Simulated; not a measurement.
Response to strain in ScAl3

Take ScAl₃ in the Cu3Au type structure (space group Pm-3m, No. 221; a = 4.107 Å; relaxed with 0.1 eV smearing) as the base. Axes: x, y, z lie along the cube axes.

Strains are applied to the cell and any free atomic positions relax; under biaxial strain the out-of-plane vector relaxes too.

Method: Kohn–Sham DFT with the PBE functional, run with PAW and 420 eV plane waves, no spin-orbit coupling.

Notes on the quantities. energy relative to the base: free energy F; pressure: mean of the normal stresses, compression positive.

| variant | out-of-plane strain | energy relative to the base | pressure | space group |
|---|---|---|---|---|
| base | – | 0 meV/atom | 0.0 GPa | Pm-3m (No. 221) |
| biaxial strain −1.33 %, plane normal [001], relaxed out of plane | +0.59 % | +4.0 meV/atom | 1.9 GPa | P4/mmm (No. 123) |
| biaxial strain −0.62 %, plane normal [001], relaxed out of plane | +0.28 % | +0.9 meV/atom | 0.9 GPa | P4/mmm (No. 123) |
| biaxial strain +1.54 %, plane normal [001], relaxed out of plane | -0.69 % | +4.9 meV/atom | -1.9 GPa | P4/mmm (No. 123) |
| biaxial strain +1.89 %, plane normal [001], relaxed out of plane | -0.86 % | +7.3 meV/atom | -2.3 GPa | P4/mmm (No. 123) |
| biaxial strain +1.56 %, plane normal [110], relaxed out of plane | -0.63 % | +5.1 meV/atom | -2.0 GPa | Cmmm (No. 65) |

No phonon test of stability was made. All final runs are without spin polarisation.
